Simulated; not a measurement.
**How far PBE-D3(BJ) and r2SCAN+rVV10 part for Bi2Te3, Te → Se**

Start from Bi₂Te₃ in the Bi2Te3 type structure (space group R-3m, No. 166; a = 4.387 Å, c = 30.286 Å (hexagonal axes)).

(Cell as relaxed with PBE-D3(BJ).)

Levels (PAW): PBE-D3(BJ) (420 eV, no spin-orbit coupling); r2SCAN+rVV10 (500 eV, no SOC).

Each level relaxes its own structure.

```tsv
base	PBE-D3(BJ)	r2SCAN+rVV10
volume per atom	33.65 Å³	34.99 Å³
lattice parameter a	4.387 Å	4.395 Å
band gap	0.26 eV	0.68 eV
```

Perturbation: every Te is replaced by Se, then cell and atoms are relaxed.

```json
[
 {"quantity": "electron mass", "PBE-D3(BJ)": "0.095 mₑ (at Γ)", "r2SCAN+rVV10": "0.45 mₑ along c, 0.11 mₑ across (at Γ)"},
 {"quantity": "hole mass", "PBE-D3(BJ)": "0.094 mₑ along c, 0.13 mₑ across (at Γ)", "r2SCAN+rVV10": "0.38 mₑ along c, 0.24 mₑ across (at Γ)"},
 {"quantity": "valence-band top at Γ (three highest levels, from the VBM)", "PBE-D3(BJ)": "0.00, -1.25, -1.25 eV", "r2SCAN+rVV10": "0.00, -1.23, -1.23 eV"},
 {"quantity": "shift of the gap caused by the change", "PBE-D3(BJ)": "-0.10 eV", "r2SCAN+rVV10": "-0.08 eV"},
 {"quantity": "band gap", "PBE-D3(BJ)": "0.16 eV", "r2SCAN+rVV10": "0.60 eV"}
]
```

PBE-D3(BJ)'s shift of the gap caused by the change lies 0.02 eV below r2SCAN+rVV10's; PBE-D3(BJ)'s band gap lies 0.435 eV below r2SCAN+rVV10's. Neither level is exact; r2SCAN+rVV10 is the comparison here, not a measurement.

Bi2Te3 and Bi2Se3 are narrow-gap topological insulators: spin-orbit coupling inverts their bands at Γ. The gaps and masses here leave it out, so they compare the two functionals and aren't those of the real materials. Masses are band curvatures over ±0.01 Å⁻¹ around the edge. Whether these cells are dynamically stable was not tested.
